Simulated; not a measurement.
# Energy of hypothetical CrSi2-type YSi2 (space group No. 180) less that of AlB2-type YSi2, by level of theory

No measured value is used here. Both cells were built from structure prototypes, and the AlB2 type is not the lowest in energy of the phases run at these levels.

```
level (code)         value (meV/atom)
-------------------  ----------------
PBE                      245
PBEsol                   [?]
PBE-D3(BJ)               263
```

Problem. Fill in the missing entries.

Solution. 
- PBEsol, value (meV/atom): 251

Each level is taken at its own relaxed cell. The program's density-functional and Hartree–Fock values are scalar-relativistic unless marked +SOC, with PAW data made under PBE.
